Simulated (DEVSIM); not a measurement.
Device: abrupt In0.49Ga0.51P n-p junction, at 300 K.

```
layer (left to right)       material  thickness (μm)  Nd (cm⁻³)  Na (cm⁻³)  τn (s)  τp (s)
---------------------  -------------  --------------  ---------  ---------  ------  ------
1                      In0.49Ga0.51P            4.30     1.5e16          -    1e-9    1e-9
2                      In0.49Ga0.51P             150          -     5.7e15    1e-9    1e-9
```

Left contact: ohmic. Right contact: ohmic. Voltage is applied to the left contact. Recombination: SRH at mid-gap, radiative, Auger. Mobility is μmin + (μ − μmin)/(1 + (N/Nref)^α).

This is a model device: material constants are rounded textbook-type values typed into the input, and sizes, dopings and lifetimes were drawn at random. Values at 300 K.

```tsv
parameter	In0.49Ga0.51P
gap (eV)	1.89
affinity (eV)	4
permittivity	11.8
Nc (cm⁻³)	9e17
Nv (cm⁻³)	1.3e19
μn (cm²/Vs)	1500
μp (cm²/Vs)	80
μn,min	400
μp,min	15
Nref,n	2e16
Nref,p	1.5e17
αn	0.7
αp	0.8
B (cm³/s)	1e-10
Cn (cm⁶/s)	3e-30
Cp (cm⁶/s)	3e-30
```

DEVSIM, 1D drift-diffusion, Boltzmann statistics, complete ionisation; no tunnelling, impact ionisation, image-force lowering or self-heating.

The minority lifetime in layer 2 was swept, all else fixed.

```tsv
minority lifetime in layer 2 (s)	dark forward voltage at 1 A/cm² (V)
3e-11	1.579
1e-10	1.598
3e-10	1.616
1e-9	1.633
3e-9	1.646
1e-8	1.657
3e-8	___
```

Task: Fill in the missing entries.

Result: 
- 3e-8, dark forward voltage at 1 A/cm² (V): 1.663
